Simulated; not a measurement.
Start of a relaxation of (AlSb)2/(CdS)2 zinc blende (110) superlattice on InP (CdS held in this type, which need not be the stable form):

```xyz
8
Lattice="4.2148 0.0000 0.0000 0.0000 5.9557 0.0000 0.0000 0.0000 8.7300" Properties=species:S:1:pos:R:3 pbc="T T T"
Al     0.0000     0.0000     0.0000
Sb     2.1074     1.4889     0.0000
Al     2.1074     2.9779     2.2697
Sb     0.0000     4.4668     2.2697
Cd     0.0000     0.0000     4.4522
S      2.1074     1.4889     4.4522
Cd     2.1074     2.9779     6.5475
S      0.0000     4.4668     6.5475
```

Computed with PBE (plane waves to 420 eV, PAW). No spin–orbit coupling. Its k-point mesh 6×4×3, Fermi–Dirac width 0.01 eV.

Held fixed: cell quantities a, b, angles; free forces relaxed under 0.02 eV/Å.

Problem. What does it relax into, and how much energy is released?

Solution. The energy falls by 0.747 eV, and the end has space group Pmn2_1, which the start had and the run cannot lower.

```xyz
8
Lattice="4.2148 0.0000 0.0000 0.0000 5.9557 0.0000 0.0000 0.0000 8.6111" Properties=species:S:1:pos:R:3 pbc="T T T"
Al     0.0000    -0.2053    -0.1059
Sb     2.1074     1.3483     0.0845
Al     2.1074     2.7726     2.3447
Sb     0.0000     4.3262     2.1543
Cd     0.0000     0.1523     4.2766
S      2.1074     1.6826     4.3724
Cd     2.1074     3.1302     6.5733
S      0.0000     4.6604     6.4775
```
